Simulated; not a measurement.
**Point defect Ru vacancy + Ti on the Ru site (V_Ru+Ti_Ru) in hcp Ru**

The numbers are results of PBE, PAW (plane waves to 420 eV), not measurements. Details: 48-site cell; 4×4×4 shifted k-points; start: the Ru site; Ru 2.72 Å away; no Hubbard U; not converged in cell size; the relaxation kept the symmetry of the starting site; relaxed from one start, so a lower configuration may exist; flagged in the runs: a host that isn't quite at rest in this cell.

Neighbours after relaxation, in Å: of the emptied site: Ti 2.62, Ru 2.62, Ru 2.62, Ru 2.63, Ru 2.63, Ru 2.67, Ru 2.67, Ru 2.70 (the shell may go on); of the Ti atom: Ru 2.65, Ru 2.65, Ru 2.68, Ru 2.69, Ru 2.69, Ru 2.72, Ru 2.72, Ru 2.75 (the shell may go on).

Formation energies E_f are those of the neutral cell. Chemical conditions: host crystal and elements as references (Δμ(Ru) = 0.00 eV, Δμ(Ti) = 0.00 eV; Ti taken from its element, since no compound that bounds it was computed at this level; only phases computed here count, gases as isolated molecules at 0 K). Reference phases: Ru: hcp Ru, Ti: hcp Ti.

| charge | moment (μB) | largest move off a lattice site (Å) | E_f, host crystal and elements as references (eV) |
|---|---|---|---|
| 0 | not spin-polarised | 0.10 | 1.67 |

Flagged in the runs: a host that isn't quite at rest in this cell.

All states together cost about 30 core-minutes (a rough figure).
